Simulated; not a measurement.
## A constructed model of the (111) surface of diamond, (√3x√3)R30° Pb adatom at T4 (bottom of the slab: 3 H on 3 bottom sites)

Level of theory: PBE (plane waves to 420 eV, PAW).

Set-up: 28 atoms, 9.6 Å thick at the start with caps and adatoms (thin: gaps and levels are the slab's own); mesh 7x7x1; 0.025 eV smearing; dipole correction on; 6 atoms held, the rest relaxed; held to the start's symmetry, so lower structures may exist; spin-polarised, ending with about 0.1 μB a cell, a value that depends on the mesh; orders that need a larger cell were not tried, no spin-orbit, no U. The slab shows no gap on its mesh. In PBE it is, or lies within 0.01 eV a 1x1 cell of, the lowest of the 2 structures of its composition computed so far; subsurface sites and larger cells were not tried.

| Item | Result |
|---|---|
| work function of the top face | 3.67 eV |
| energy released by relaxation | 0.62 eV |
| cost | around 7 core-minutes (rough) |
